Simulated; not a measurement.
Results of G0W0@PBEsol (hard PAW, contour deformation, complete-basis limit) for BPO4 (I-4, No. 82).

Run with largest k mesh 8×8×8 (not extrapolated in the mesh).

Cell (relaxed with PBEsol):

```yaml
crystal:
  lattice:
    - [-2.18894, 2.18894, 3.33373]
    - [2.18894, -2.18894, 3.33373]
    - [2.18894, 2.18894, -3.33373]
  atoms:
    - { symbol: B, position: [0.25000, 0.75000, 0.50000] }
    - { symbol: P, position: [0.00000, 0.00000, 0.00000] }
    - { symbol: O, position: [0.26497, 0.38624, 0.39722] }
    - { symbol: O, position: [0.61376, 0.01098, 0.87873] }
    - { symbol: O, position: [0.98902, 0.86775, 0.60278] }
    - { symbol: O, position: [0.13225, 0.73503, 0.12127] }
```

Q: What does this level give for the band gap?

A: 
band gap: 10.73 eV (indirect)

Note: the gap holds a correction of +0.49 eV to the complete basis.

The computed numbers hold no vibrational or temperature effects.

The program is an electronic-structure code.
